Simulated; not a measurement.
**WS2: element substitutions**

Take WS2 in the 2H-MoS2 type structure (space group P6_3/mmc, No. 194; a = 3.154 Å, c = 12.137 Å; layered, stacked along the Cartesian z axis) as the base.

Each row replaces one element on all its sites; cell and atoms are relaxed.

Levels (PAW): PBE-D3(BJ) (420 eV, scalar-relativistic without spin-orbit coupling); PBEsol-D3(BJ) (420 eV, spin-orbit coupling left out).

The base cell above is that of PBE-D3(BJ); each level relaxes its own structures.

| case | volume per atom, PBE-D3(BJ) | volume per atom, PBEsol-D3(BJ) |
|---|---|---|
| W → P | 17.39 Å³ | 16.29 Å³ |
| S → Ru | 14.26 Å³ | [?] |
| S → Mo | 15.80 Å³ | [?] |

Task: Complete the table.

Result: 
- S → Ru, volume per atom, PBEsol-D3(BJ): 13.83 Å³
- S → Mo, volume per atom, PBEsol-D3(BJ): 15.33 Å³

PBE-D3(BJ) lies above PBEsol-D3(BJ) in every row, by 0.43 Å³ to 1.10 Å³. They put the cases in the same order.

Whether these cells are dynamically stable was not tested. As relaxed here, PS2, Ru2W and Mo2W are hypothetical phases, not in the database extracts checked. All final runs are without spin polarisation. Ru2W and Mo2W changed shape or symmetry markedly on relaxing and may have left the parent's structure type. The D3 term's C6 switches between coordination references near this geometry, which can add small steps to energies.
